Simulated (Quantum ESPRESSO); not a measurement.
A working Quantum ESPRESSO input for Al2InN3 (Cmc2_1, 12 atoms in the cell) (DFT, PBEsol, plane waves, GBRV 1.5 ultrasoft (PBESOL) pseudopotentials):

```fortran
&control
   calculation = 'scf',
   outdir = './tmp/',
   pseudo_dir = './',
   tprnfor = .true.,
   tstress = .true.,
/
&system
   ibrav = 0,
   celldm(1) = 10.396844936,
   nat = 12,
   ntyp = 3,
   ecutwfc = 40,
   ecutrho = 200,
   occupations = 'fixed',
   nbnd = 40,
/
&electrons
   conv_thr = 1e-10,
   mixing_beta = 0.3,
/
ATOMIC_SPECIES
Al    26.9815  al_pbesol_v1.uspp.F.UPF
In   114.8180  in_pbesol_v1.4.uspp.F.UPF
N     14.0070  n_pbesol_v1.2.uspp.F.UPF
CELL_PARAMETERS alat
   0.866944465    -0.498404750     0.000000000
   0.866944465     0.498404750     0.000000000
   0.000000000     0.000000000     0.923693440
ATOMIC_POSITIONS crystal
Al    0.008540000    0.334900000    0.991630000
Al    0.991460000    0.665100000    0.491630000
Al    0.665100000    0.991460000    0.991630000
Al    0.334900000    0.008540000    0.491630000
In    0.321920000    0.678080000    0.986380000
In    0.678080000    0.321920000    0.486380000
N     0.036980000    0.333580000    0.355800000
N     0.963020000    0.666420000    0.855800000
N     0.666420000    0.963020000    0.355800000
N     0.333580000    0.036980000    0.855800000
N     0.298090000    0.701910000    0.406760000
N     0.701910000    0.298090000    0.906760000
K_POINTS automatic
5 5 4  0 0 0
```

The run converged in 13 iterations: free energy E − TS -5638.2711 eV; top of the valence band (on the code's own zero) 8.98 eV; gap on the k-point mesh 2.59 eV; pressure 13.87 GPa; largest force (vector length) 0.223 eV/Å. Each of these slips is then made, one at a time:

(1)
```diff
    nbnd = 40,
-/
 &electrons
```

(2)
```diff
-   ecutwfc = 40,
-   ecutrho = 200,
```

### Question
Predict the outcome of each change.

### Answer

(1) A namelist without its closing slash. The program stopped before any SCF iteration.
```
Error in routine  read_namelists (1):
bad line in namelist &system: "&electrons" (error could be in the previous line)
```

(2) No plane-wave cutoff. The program stopped before any SCF iteration.
```
Error in routine set_cutoff (1):
ecutwfc not set
```

The starting cell comes from a database of computed structures (which also holds hypothetical and non-ambient phases and stackings), without a prior relaxation at this level. Its lattice was rescaled by a random factor within 2.5 % of one. In the base run, with a pressure of about 14 GPa the cell is away from its equilibrium volume at this level.

Left out of this page: 4 runs of the series outside the window shown, repeating another row's setting, or not comparable.
